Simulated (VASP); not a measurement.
## BAs: energy against strain

BAs (zinc blende, F-43m, 13.332 Å³/atom and stress up to 0.01 GPa in the relaxed cell, cube axes along x, y and z) under a strain ε along a cube axis (axis z), the other axes held. LDA in VASP (plane waves, PAW), 600 eV, 12×12×12 Γ-centred mesh, Gaussian smearing 0.05 eV; ions are relaxed, or left where forces stay under 0.02 eV/Å, within the symmetry of each cell.

Here s stands for strain and y for E less E0.

```csv
strain (%),E less E0 (meV/atom)
-1.50,2.76
-1.00,1.23
-0.50,0.31
0.00,0.00
0.50,0.29
1.00,1.17
1.50,2.64
3.00,?
```

The 7 complete rows are fitted with a parabola, y against s. Least squares gives y = 0.000 - 0.0357·s + 1.2000·s². Residuals (row less fit): 0.006, -0.006, -0.008, 0.000, 0.008, 0.006, -0.006; standard error 0.008 (degrees of freedom: 4). Twice the quadratic coefficient over the volume, 2 × 1.2000 meV × 10⁴ × 0.1602 / 13.332 Å³, is the elastic constant C11 = 288.4 ± 0.9 GPa (± standard error of the fit, which holds the terms cut off).

Problem. Estimate the missing y (s = 3.00); what did the run itself give?

Solution. y = 0.000 - 0.0357 × 3.0 + 1.2000 × 3.0² = 10.693 meV/atom. The calculation gives 10.49 meV/atom, 0.203 meV/atom below the prediction (1.9 % of the calculated value). The row lies outside the fitted rows, so this is an extrapolation. From the scatter of the fitted rows alone, a prediction at this place has a standard error of 0.031 meV/atom, so the miss is 6.5 times that.

A polynomial of degree 3 through the 12 other runs of the series gives 10.49 there, so most of the miss is curvature that the fit leaves out. Rows are the converged runs of the series near zero and its far end; series whose fitted rows scatter by over a few per cent of the range, as at a crossing or softening among them, aren't shown in this form, nor equations of state whose B0' disagrees with the runs' pressures. Most that stay on the fit to the last digits aren't either.
